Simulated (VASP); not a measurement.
## BN: energy against strain

BN (zinc blende, F-43m, 5.753 Å³/atom and stress up to 0.30 GPa in the relaxed cell, cube axes along x, y and z) under a strain ε along a cube axis (axis z), the other axes held. LDA in VASP (plane waves, PAW), 600 eV, 14×14×14 Γ-centred mesh, Gaussian smearing 0.05 eV; ions are relaxed, or left where forces stay under 0.02 eV/Å, within the symmetry of each cell.

Here s stands for strain and y for E less E0.

```csv
strain (%),E less E0 (meV/atom)
-3.00,?
-1.50,3.44
-1.00,1.55
-0.50,0.40
0.00,0.00
0.50,0.35
1.00,1.42
1.50,3.22
```

Taking a parabola for y over the 7 complete rows: Least squares gives y = 0.004 - 0.0693·s + 1.4786·s². Residuals (row less fit): 0.005, -0.002, -0.008, -0.004, 0.011, 0.007, -0.007; standard error 0.009 (degrees of freedom: 4). Twice the quadratic coefficient over the volume, 2 × 1.4786 meV × 10⁴ × 0.1602 / 5.753 Å³, is the elastic constant C11 = 824 ± 2 GPa (± standard error of the fit, which holds the terms cut off).

**Question.** What does the fit predict for y at s = -3.00, and how far is the calculated value from it?

**Answer.** y = 0.004 - 0.0693 × (-3.0) + 1.4786 × (-3.0)² = 13.519 meV/atom. The calculation gives 13.76 meV/atom, 0.241 meV/atom above the prediction (1.8 % of the range of y in the table). The row lies outside the fitted rows, so this is an extrapolation. From the scatter of the fitted rows alone, a prediction at this place has a standard error of 0.035 meV/atom, so the miss is 6.9 times that.

A polynomial of degree 3 through the 12 other runs of the series gives 13.77 there, so most of the miss is curvature that the fit leaves out. Rows are the converged runs of the series near zero and its far end; series whose fitted rows scatter by over a few per cent of the range, as at a crossing or softening among them, aren't shown in this form, nor equations of state whose B0' disagrees with the runs' pressures. Most that stay on the fit to the last digits aren't either.
